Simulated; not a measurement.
CO on the 1x1 (0001) surface of hcp Ti, one in a 1x1 cell, started at the site 'hollow Ti-Ti-Ti'

All values below come from PBE (plane waves to 420 eV, PAW).

Model: 6-atom slab, 6.8 Å thick at the start under the adsorbate (thin: gaps and levels are the slab's own), 12x12x1 mesh, Fermi-Dirac 0.1 eV, dipole correction, 2 atoms held, the rest relaxed; start symmetry kept, larger cells not searched; no spin, no spin-orbit, no U, no dispersion correction. At the end it is bonded to 3 Ti. In PBE it is, or lies within 0.03 eV of, the lowest of the starts that converged.

```
Property                                                                                                                   Value
--------------------------------------------------------------------------------------  ----------------------------------------
adsorption energy against CO(g)                                                                                         -1.41 eV
work function of the top face                                                                                            6.26 eV
change of the work function                                                                                              1.86 eV
change of the step from the bottom to the top vacuum level, against the clean slab                                       1.89 eV
energy released by relaxation                                                                                            1.14 eV
height of the binding atom over the mean of the host atoms within 0.3 Å of the top one                                   1.520 Å
nearest host atom of the binding atom in each of the top three layers                   Ti at 2.28 Å, Ti at 4.12 Å, Ti at 6.42 Å
largest move of a host atom                                                                                               0.07 Å
cost                                                                                              around 70 core-seconds (rough)
```

A negative adsorption energy means that the adsorbate is more stable on the surface than in its reference.
